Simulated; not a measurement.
```yaml
crystal:
  lattice:
    - [3.00767, -0.00023, 0.03965]
    - [1.50366, 2.60425, 0.10477]
    - [-0.31679, 0.98309, 23.02691]
  atoms:
    - { symbol: Mg, position: [0.64188, 0.22499, 0.07712] }
    - { symbol: Mg, position: [0.01139, 0.48626, 0.18437] }
    - { symbol: Mg, position: [0.38081, 0.74779, 0.29123] }
    - { symbol: Mg, position: [0.75001, 0.00991, 0.39817] }
    - { symbol: Mg, position: [0.11920, 0.27230, 0.50552] }
    - { symbol: O, position: [0.95916, 0.59043, 0.02972] }
    - { symbol: O, position: [0.32652, 0.85567, 0.13085] }
    - { symbol: O, position: [0.69612, 0.11702, 0.23781] }
    - { symbol: O, position: [0.06555, 0.37857, 0.34469] }
    - { symbol: O, position: [0.43445, 0.64114, 0.45162] }
    - { symbol: O, position: [0.80183, 0.90779, 0.55272] }
    - { symbol: W, position: [0.17122, 0.16611, 0.66854] }
    - { symbol: C, position: [0.82299, 0.86732, 0.61242] }
    - { symbol: W, position: [0.21321, 0.08360, 0.79126] }
    - { symbol: C, position: [0.85980, 0.79011, 0.73137] }
    - { symbol: W, position: [0.25471, 0.00219, 0.91397] }
    - { symbol: C, position: [0.89999, 0.71071, 0.85115] }
    - { symbol: C, position: [0.93787, 0.63067, 0.97003] }
```

The first 11 atoms are the substrate (MgO-rs), the rest the film (WC).

Calculation: PBE (plane waves to 420 eV, PAW). Scalar-relativistic, without spin–orbit coupling; the runs are not spin-polarised. Its k-point mesh 12×12×1, Fermi–Dirac width 0.05 eV.

### Question
Describe the bonding at the interfaces and give the barriers.

### Answer
A periodic stack without vacuum, hexagonal WC (0 0 1) on rock-salt MgO (1 1 1) (film strained to the substrate, started from cuts of the bulks and a machine-learned relaxation; slabs Mg5O6 and W3C4, which can lie off the formulas): substrate slab Mg5O6, film W3C4, surface cells [[0, -1], [1, -1]] and [[-1, -1], [0, -1]], film strained by +2.9 and +2.9 %, outermost planes O/O and C/C as cut, which need not be the usual terminations and can put a slab off its formula.
```
Property                                                                                   Value
-------------------------------------------------------------------------------  ---------------
interface area                                                                            7.8 Å²
period                                                                                   22.98 Å
heights between the nearest atoms of the two slabs at the two interfaces         1.37 and 1.37 Å
C–O contacts across the interfaces within 1.22 times the sum of covalent radii    2, mean 1.37 Å
hole barrier (PBE, at the middle of a substrate layer that carries a field)              2.37 eV
electron barrier (PBE, at the middle of a substrate layer that carries a field)          2.09 eV
slope of the mean potential energy in the substrate                               +1.4 MV/cm × e
```
